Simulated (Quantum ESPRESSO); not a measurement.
A self-consistent single point of a sheet of SnS2 (3 atoms in the cell) with Quantum ESPRESSO.

Computed with PW91, GBRV 1.5 ultrasoft (PBE) pseudopotentials (plane waves; Quantum ESPRESSO 7.5).

```
CELL_PARAMETERS angstrom
      3.52403     0.00000     0.00000
     -1.76201     3.05190     0.00000
      0.00000     0.00000    16.93630
ATOMIC_POSITIONS crystal
  Sn 0.00000 0.00000 0.50000
  S  0.33333 0.66667 0.58669
  S  0.66667 0.33333 0.41331
```

Reference input (self-consistent single point, DFT, PBE, plane waves, GBRV 1.5 ultrasoft (PBE) pseudopotentials): ecutwfc = 40 Ry; ecutrho = 200 Ry; occupations = smearing; smearing = fd; degauss = 0.0073499 Ry; potentials = {Sn: sn_pbe_v1.4.uspp.F.UPF, S: s_pbe_v1.4.uspp.F.UPF}; K_POINTS = automatic 9 9 1 0 0 0; conv_thr = 1e-10 Ry; mixing_beta = 0.3. This run's input differs from it in these lines:

```diff
@@ -19,2 +19,3 @@
   degauss = 0.0073499
+  input_dft = 'pw91'
 /
```

Log, with long lists cut:

```
     Self-consistent Calculation

     iteration #  1     ecut=    40.00 Ry     beta= 0.30

     negative rho (up, down):  2.125E-05 0.000E+00

     total energy              =    -207.72544561 Ry
     estimated scf accuracy    <       0.50658036 Ry

     iteration #  2     ecut=    40.00 Ry     beta= 0.30

     negative rho (up, down):  9.746E-06 0.000E+00

     total energy              =    -207.74595534 Ry
     estimated scf accuracy    <       0.10547254 Ry

     iteration #  3     ecut=    40.00 Ry     beta= 0.30

     negative rho (up, down):  1.202E-05 0.000E+00

     total energy              =    -207.75987925 Ry
     estimated scf accuracy    <       0.01255951 Ry

   [... 11 blocks of this kind left out ...]

     iteration # 15     ecut=    40.00 Ry     beta= 0.30

     negative rho (up, down):  3.706E-05 0.000E+00

     total energy              =    -207.76253461 Ry
     estimated scf accuracy    <          2.0E-10 Ry

     iteration # 16     ecut=    40.00 Ry     beta= 0.30

     negative rho (up, down):  3.779E-05 0.000E+00
     End of self-consistent calculation

     the Fermi energy is    -0.8560 ev

!    total energy              =    -207.76253457 Ry
     estimated scf accuracy    <          1.3E-11 Ry
     smearing contrib. (-TS)   =      -0.00000582 Ry
     internal energy E=F+TS    =    -207.76252876 Ry

     convergence has been achieved in  16 iterations

     negative rho (up, down):  3.779E-05 0.000E+00

     Forces acting on atoms (cartesian axes, Ry/au):

     atom    1 type  1   force =     0.00000000    0.00000000    0.00000000
     atom    2 type  2   force =     0.00000000    0.00000000    0.03557856
     atom    3 type  2   force =     0.00000000    0.00000000   -0.03557856

     Total force =     0.050316     Total SCF correction =     0.000011

     negative rho (up, down):  3.779E-05 0.000E+00
          total   stress  (Ry/bohr**3)                   (kbar)     P=       35.55
   0.00028296   0.00000000   0.00000000           41.62        0.00        0.00
   0.00000000   0.00028296   0.00000000            0.00       41.62        0.00
   0.00000000   0.00000000   0.00015917            0.00        0.00       23.41

   JOB DONE.
```

The run converged in 16 iterations. Against the reference run the largest force moves little (0.910 to 0.915 eV/Å) and the gap on the mesh goes from 1.731 to 1.705 eV.

The starting cell was generated: these elements placed on a structure prototype, without a prior relaxation; it need not be a known phase or ordering of this composition. Its lattice was rescaled in the plane by a random factor within 2.5 % of one.

Cost on one core of a shared machine: roughly 60 s.
